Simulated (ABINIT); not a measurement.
Worked example: band-structure calculation of CdI2 (P-3m1, 3 atoms in the cell) in ABINIT.

Method of the run: PBEsol, PAW (JTH v2.0 PBE PAW, files made for PBE) (plane waves; ABINIT).

The input file:

```
# CdI2, JTH v2.0 PBE PAW
pp_dirpath "./"
pseudos "Cd.GGA_PBE-JTH.xml, I.GGA_PBE-JTH.xml"
acell 3*1.0
rprim
         8.1088340604   -0.0000000841    0.0000000000
        -4.0544169574    7.0224563334    0.0000000000
         0.0000000000    0.0000000000   13.8017659293
natom 3
ntypat 2
znucl 48 53
typat 1 2 2
xred
         0.0000000000    0.0000000000    0.0000000000
         0.3333333333    0.6666666667    0.2357900000
         0.6666666667    0.3333333333    0.7642100000
ecut 40 Ry
pawecutdg 80 Ry
pawxcdev 0
ixc -116133
occopt 3
tsmear 0.00036749
nband 18
kptopt 1
ngkpt 5 5 3
nshiftk 1
shiftk 0 0 0
nstep 60
tolvrs1 1.0e-12
ndtset 2
prtden1 1
getden2 1
iscf2 -2
kptopt2 -7
ndivsm2 4
kptbounds2
       0.00000000  0.00000000  0.00000000  # G
       0.50000000  0.00000000  0.00000000  # M
       0.33333333  0.33333333  0.00000000  # K
       0.00000000  0.00000000  0.00000000  # G
       0.00000000  0.00000000  0.50000000  # A
       0.50000000  0.00000000  0.50000000  # L
       0.33333333  0.33333333  0.50000000  # H
       0.00000000  0.00000000  0.50000000  # A
nband2 22
nbdbuf2 2
tolwfr2 1.0e-12
prtwf 0
```

The program printed (abridged):

```
--- !BeginCycle
solver: {iscf: 17, nstep: 60, nline: 4, wfoptalg: 10, }
tolerances: {tolvrs: 1.00E-12, }
...

     iter   Etot(hartree)      deltaE(h)  residm     nres2
 ETOT  1  -70.856191435393    -7.086E+01 1.214E-01 2.643E+00
 ETOT  2  -71.088311997673    -2.321E-01 1.377E-01 6.963E+03
 ETOT  3  -70.972358324991     1.160E-01 2.932E-02 6.845E-01
 ETOT  4  -70.972094922474     2.634E-04 4.422E-02 1.385E-01
 ETOT  5  -70.971768802999     3.261E-04 4.075E-02 4.300E-02
   [... 24 lines left out ...]
 ETOT 30  -70.971874455499    -8.427E-12 2.285E-04 7.949E-12
 ETOT 31  -70.971874455504    -5.002E-12 2.076E-04 9.556E-12
 ETOT 32  -70.971874455506    -2.231E-12 1.508E-04 2.233E-12
 ETOT 33  -70.971874455508    -1.577E-12 1.384E-04 1.841E-13
 At SCF step   33       nres2   =  1.84E-13 < tolvrs=  1.00E-12 =>converged.

 Cartesian components of stress tensor (hartree/bohr^3)
  sigma(1 1)=  4.51885160E-05  sigma(3 2)=  0.00000000E+00
  sigma(2 2)=  4.51885160E-05  sigma(3 1)=  0.00000000E+00
  sigma(3 3)=  4.22094545E-05  sigma(2 1)=  3.79073269E-14

 ----iterations are completed or convergence reached----

   [... lines left out ...]
 Fermi (or HOMO) energy (hartree) =  -0.10872   Average Vxc (hartree)=  -0.30243
total_energy        : -7.09718744030569E+01
-Cartesian components of stress tensor (GPa)         [Pressure= -1.3003E+00 GPa]
 Unit cell volume ucvol=  7.8592683E+02 bohr^3
   [... lines left out ...]
  8.46E-13  5.98E-13  6.92E-13  6.85E-13  4.37E-13  4.96E-13  3.26E-13  3.11E-13
  5.65E-13  9.30E-13  7.66E-13  4.61E-13  1.01E-07  3.22E-03
 -5.6240E-01 -5.4815E-01 -4.0038E-01 -4.0038E-01 -3.9608E-01 -3.9350E-01
 -3.9350E-01 -2.3822E-01 -1.7407E-01 -1.3919E-01 -1.3919E-01 -1.2682E-01
 -1.2682E-01 -6.7123E-03  3.4281E-02  1.0011E-01  1.0011E-01  1.5626E-01
  1.6890E-01  1.9475E-01  1.9475E-01  2.2890E-01

 scprqt:  WARNING -
  nstep=   60 was not enough non-SCF iterations to converge;
  maximum residual=  1.155E-06 exceeds tolwfr=  1.000E-12

 ----iterations are completed or convergence reached----

 reduced coordinates (array xred) for    3 atoms
       0.000000000000      0.000000000000      0.000000000000
       0.333333333333      0.666666666667      0.235790000000
       0.666666666667      0.333333333333      0.764210000000

 Calculation completed.
```

The run ended unconverged in one of its stages. 

The starting cell comes from a database of computed structures (which also holds hypothetical and non-ambient phases and stackings), without a prior relaxation at this level. The potentials were made for another functional than the one used.
